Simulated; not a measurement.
## YCo$_{2}$ in the cubic Laves (MgCu2 type) structure (space group Fd-3m, No. 227; calculated as ferromagnetic)

```
YCo2
1.0
    0.00000     3.52587     3.52587
    3.52587     0.00000     3.52587
    3.52587     3.52587     0.00000
Y Co
2 4
Direct
  0.00000   0.00000   0.00000
  0.25000   0.25000   0.25000
  0.62500   0.62500   0.12500
  0.62500   0.12500   0.62500
  0.62500   0.62500   0.62500
  0.12500   0.62500   0.62500
```

Method: PBEsol, PAW, cutoff 420 eV, scalar-relativistic without spin-orbit coupling. Γ-centred 12×12×12 mesh, Fermi–Dirac width 0.05 eV.

- Volume per atom = 14.61 Å³
- Density = 7.83 g/cm³
- Band gap = zero
- Magnetic state = ferromagnetic
- Total energy = -4660.545 eV/atom (σ→0; compares only within this code and set-up)

The ferromagnetic state is that of the PBEsol calculation: real YCo$_{2}$ is an exchange-enhanced paramagnet without long-range magnetic order. Other magnetic states were not ruled out. No phonon test of stability was made.
